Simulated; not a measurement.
This input is the reference run, a 12-atom supercell of Pd in the fcc (Cu type) structure (space group Fm-3m, No. 225) at its relaxed geometry, computed with PBE, PAW, 420 eV (spin-orbit coupling left out):

Input:
```yaml
crystal:
  lattice:
    - [0, 3.9427597992, 3.9427597992]
    - [3.9427597992, -3.9427597992, 3.9427597992]
    - [3.9427597992, 3.9427597992, 0]
  atoms:
    - { symbol: Pd, position: [0, 0, 0] }
    - { symbol: Pd, position: [0, 0, 0.5] }
    - { symbol: Pd, position: [0.1666666667, 0.3333333333, 0.1666666667] }
    - { symbol: Pd, position: [0.1666666667, 0.3333333333, 0.6666666667] }
    - { symbol: Pd, position: [0.3333333333, 0.6666666667, 0.3333333333] }
    - { symbol: Pd, position: [0.3333333333, 0.6666666667, 0.8333333333] }
    - { symbol: Pd, position: [0.5, 0, 0] }
    - { symbol: Pd, position: [0.5, 1, 0.5] }
    - { symbol: Pd, position: [0.6666666667, 0.3333333333, 0.1666666667] }
    - { symbol: Pd, position: [0.6666666667, 0.3333333333, 0.6666666667] }
    - { symbol: Pd, position: [0.8333333333, 0.6666666667, 0.3333333333] }
    - { symbol: Pd, position: [0.8333333333, 0.6666666667, 0.8333333333] }
basis: { ecutwfc: 420, ecutrho_ratio: 4, xc_grid: 2, fft_grid_basis: typed }
kpoints: { mp_grid: { grid: [7, 5, 7] } }
hamiltonian:
  xc: pbe
  dispersion: none
  pseudopotentials: { kind: paw }
scf: { occupations: { method: fermi_dirac, width: 0.05 }, convergence: { dr2_threshold: 0.0000000012 } }
output: { forces: true, stress: true }
checkpoint: { write: state.ck, write_every: 1000 }
```

Task: Write the input for this change: a neutral Pd interstitial (started 1.71 Å from the nearest host atom), atoms relaxed at fixed cell, starting from a slightly rattled geometry.

Result: 
Input:
```yaml
crystal:
  lattice:
    - [0, 3.9427597992, 3.9427597992]
    - [3.9427597992, -3.9427597992, 3.9427597992]
    - [3.9427597992, 3.9427597992, 0]
  atoms:
    - { symbol: Pd, position: [-0.0037598724, 0.0036284349, -0.0002724162] }
    - { symbol: Pd, position: [0.0008428489, 0.007470052, 0.4985577005] }
    - { symbol: Pd, position: [0.1704112165, 0.3319467439, 0.1674784077] }
    - { symbol: Pd, position: [0.1620697332, 0.3341145624, 0.6642642021] }
    - { symbol: Pd, position: [0.3267077551, 0.6744992458, 0.3324093777] }
    - { symbol: Pd, position: [0.3309681539, 0.6673578608, 0.8283752017] }
    - { symbol: Pd, position: [0.5064021397, 0.0011811734, -0.0012825361] }
    - { symbol: Pd, position: [0.4970415097, 1.004467189, 0.5039908075] }
    - { symbol: Pd, position: [0.6685103163, 0.3348072543, 0.1662810096] }
    - { symbol: Pd, position: [0.669534637, 0.3333319815, 0.6633219175] }
    - { symbol: Pd, position: [0.8310726148, 0.6642811755, 0.3335894253] }
    - { symbol: Pd, position: [0.8410086146, 0.6688182219, 0.8317083782] }
    - { symbol: Pd, position: [0.0012250114, 0.2522660171, -0.0045991649] }
basis: { ecutwfc: 420, ecutrho_ratio: 4, xc_grid: 2, fft_grid_basis: typed }
kpoints: { mp_grid: { grid: [7, 5, 7] } }
hamiltonian:
  xc: pbe
  dispersion: none
  pseudopotentials: { kind: paw }
scf: { occupations: { method: fermi_dirac, width: 0.05 }, convergence: { dr2_threshold: 0.0000000013 } }
relax: { f_tol: 0.02, max_steps: 45 }
output: { forces: true, stress: true }
checkpoint: { write: state.ck, write_every: 1000 }
```
This is the input that was run; other choices of cell and start would serve too.

The cell is small, so the values are those of an ordered compound at a high defect concentration; dilute-limit values will differ. The final runs are not spin-polarised. The defect cell is not spin-polarised.
